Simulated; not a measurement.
# Step by step: surface energy of the BeAg(110) slab, the mean of its two faces

Subject: the surface energy of the BeAg(110) slab, the mean of its two faces. Reaction: 7 BeAg (CsCl type) → cell A.

A: a slab of BeAg (CsCl type, Pm-3m) cut along (110), 14 atoms, rectangular cell of 4.17 × 2.95 Å (12.3 Å²), symmetry Pmmm within 0.02 Å, 12.7 Å thick under 16 Å of vacuum, in-plane vectors held at the crystal's; planes from bottom to top: BeAg × 7; all atoms within 0.5 Å of the crystal's sites, in a cell too small to show a reconstruction; the host is a structure built by hand that this text hasn't matched to a measured one; spin state with PBE: run without spin.

Method: PAW, neutral cells at 0 K with nuclei at rest, on structures from PBE. The program runs with its default PAW set. Other levels take these structures. The lattices are those relaxed with PBE, so at other levels the solids can be strained, which adds to the spread. A dispersion term (D3(BJ), or D4 for r2SCAN) was computed beside these levels and is taken off wherever the name lacks it.

Total energies of the cells in eV, at zero smearing width. They compare only within one column; the weights balance every element.

```
cell               atoms  weight           PBE        PBEsol
-----------------  -----  ------  ------------  ------------
A: BeAg(110) slab     14      +1  -53779.22858  -53284.53355
BeAg (CsCl type)       2      −7   -7683.00859   -7612.39788
```

PBE: (-53779.22858) − 7 × (-7683.00859) = 1.8315 eV; dividing by 2 × 12.287 Å² and converting at 16.022 J/m² per eV/Å² gives 1.19 J/m².

PBEsol: (-53284.53355) − 7 × (-7612.39788) = 2.2516 eV; dividing by 2 × 12.287 Å² and converting at 16.022 J/m² per eV/Å² gives 1.47 J/m².
